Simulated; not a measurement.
# Response to strain in Ca

Base system: Ca in the fcc (Cu type) structure (space group Fm-3m, No. 225; relaxed with 0.1 eV smearing).

```yaml
crystal:
  lattice:
    - [0.00000, 2.72790, 2.72790]
    - [2.72790, 0.00000, 2.72790]
    - [2.72790, 2.72790, 0.00000]
  atoms:
    - { symbol: Ca, position: [0.00000, 0.00000, 0.00000] }
```

Cartesian axes are those of the cell as printed.

Strains are applied to the cell and any free atomic positions relax; under biaxial strain the out-of-plane vector relaxes too.

Computed with an electronic-structure code, PBEsol, PAW, cutoff 420 eV, scalar-relativistic without spin-orbit coupling.

Notes on the quantities. energy relative to the base: free energy F; pressure: mean of the normal stresses, compression positive.

| change | energy relative to the base | shortest interatomic distance | pressure | out-of-plane strain |
|---|---|---|---|---|
| base | 0 meV/atom | 3.858 Å | 0.0 GPa | – |
| biaxial strain −3.00 %, plane normal [001], relaxed out of plane | +4.9 meV/atom | 3.742 Å | 0.5 GPa | +3.66 % |
| biaxial strain −2.00 %, plane normal [001], relaxed out of plane | +2.1 meV/atom | 3.781 Å | 0.3 GPa | +2.54 % |
| biaxial strain −1.50 %, plane normal [001], relaxed out of plane | +1.1 meV/atom | 3.800 Å | 0.2 GPa | +1.95 % |
| biaxial strain −1.00 %, plane normal [001], relaxed out of plane | +0.5 meV/atom | 3.819 Å | 0.1 GPa | +1.34 % |
| biaxial strain +1.00 %, plane normal [001], relaxed out of plane | +0.4 meV/atom | 3.851 Å | -0.1 GPa | -1.38 % |
| biaxial strain +1.50 %, plane normal [001], relaxed out of plane | +0.9 meV/atom | 3.846 Å | -0.1 GPa | -2.13 % |
| biaxial strain +2.00 %, plane normal [001], relaxed out of plane | +1.5 meV/atom | 3.841 Å | -0.2 GPa | -2.91 % |
| biaxial strain +2.50 %, plane normal [001], relaxed out of plane | +2.2 meV/atom | 3.836 Å | -0.2 GPa | -3.73 % |
| biaxial strain +3.00 %, plane normal [001], relaxed out of plane | +3.0 meV/atom | 3.831 Å | -0.2 GPa | -4.52 % |

Whether these cells are dynamically stable was not tested.
